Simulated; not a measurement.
The reference is WS2 in the 2H-MoS2 type structure (space group P6_3/mmc, No. 194; a = 3.1700 Å, c = 12.4918 Å; layered, stacked along the Cartesian z axis). Axes: x lies along a and z along c of the hexagonal cell.

Level of theory: r2SCAN+rVV10/PAW, no spin-orbit coupling.

Strains are applied to the cell and any free atomic positions relax; under biaxial strain the out-of-plane vector relaxes too.

One change was made to it. Results:

```csv
quantity,base,after
"valence-band top at Γ (three highest levels, from the VBM)","0.00, -1.17, -1.71 eV","0.00, -1.17, -1.71 eV"
hole mass,"0.74 mₑ along c, 0.62 mₑ across (at Γ)","0.74 mₑ along z, 0.62 mₑ across (at Γ)"
"pressure (mean of the normal stresses, compression positive)",0.00 GPa,0.00 GPa
```

Question: Which of these changes matches the shifts?
(A) isotropic strain −1.49 %
(B) uniaxial strain ε_xx = −1.36 %
(C) tensor shear ε_xz = −0.29 %
(D) biaxial strain −4.70 %, plane normal [001], relaxed out of plane

Answer: C, tensor shear ε_xz = −0.29 %. For comparison, the valence-band top at Γ in the other runs: isotropic strain −1.49 % gives 0.00, -1.37, -1.66 eV; biaxial strain −4.70 %, plane normal [001], relaxed out of plane gives 0.00, -1.31, -1.31 eV; uniaxial strain ε_xx = −1.36 % gives 0.00, -1.22, -1.72 eV.

Spin-orbit coupling, missing from the scalar runs, can matter with W. The levels and masses belong to the bands next to the band gap. Effective masses come from finite differences of ±0.01 Å⁻¹. Stability against distortions was not tested.
